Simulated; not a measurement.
# SiF4 (I-43m, No. 217, 5 atoms in the cell): smallest direct gap on the k points sampled by level of theory

No measured value is used here.

| level (code) | value (eV) |
|---|---|
| LDA | 8.27 |
| PBE | 8.51 |
| r²SCAN | 9.46 |
| B3LYP (VWN-RPA form) | 10.98 |
| G0W0@PBEsol | 14.28 |

At these levels the smallest gap is indirect and lower: LDA 7.70, PBE 7.96, r²SCAN 8.92, B3LYP (VWN-RPA form) 10.41, G0W0@PBEsol 13.68 eV. Computed values are for a static lattice.  G0W0@PBEsol: a quasiparticle level at a band edge is in doubt. Values are at the measured cell. Cutoffs and k meshes differ between the levels. The program's density-functional and Hartree–Fock values are scalar-relativistic unless marked +SOC, with PAW data made under PBE.

The program is a code for electronic structure.
